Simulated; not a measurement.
# rock-salt TiN: the defect Ti on the N site

Method: PBE, PAW (plane waves to 420 eV). Details: 64-site cell; 4×4×4 shifted k-points; start: the N site; no Hubbard U; finite-size errors of tenths of an eV; the relaxation kept the symmetry of the starting site.

Neighbours after relaxation, in Å: of the Ti atom: Ti 2.32, Ti 2.32, Ti 2.32, Ti 2.32, Ti 2.32, Ti 2.32.

Formation energies E_f are those of the neutral cell. Chemical conditions: N-rich (Δμ(N) = 0.00 eV, Δμ(Ti) = -3.43 eV; only phases computed here count, gases as isolated molecules at 0 K); Ti-rich (Δμ(N) = -3.43 eV, Δμ(Ti) = 0.00 eV; only phases computed here count, gases as isolated molecules at 0 K). Reference phases: N: N2 molecule in a box, Ti: hcp Ti.

| charge | moment (μB) | point group | largest move off a lattice site (Å) | E_f, N-rich (eV) | E_f, Ti-rich (eV) |
|---|---|---|---|---|---|
| 0 | not spin-polarised | Oh | 0.19 | 15.04 | 8.18 |

Point groups are those of the whole cell at tolerances of 0.03 and 0.1 Å ("near" where only the looser one holds); none is given for unsettled states.

All states together cost roughly 8 core-minutes.
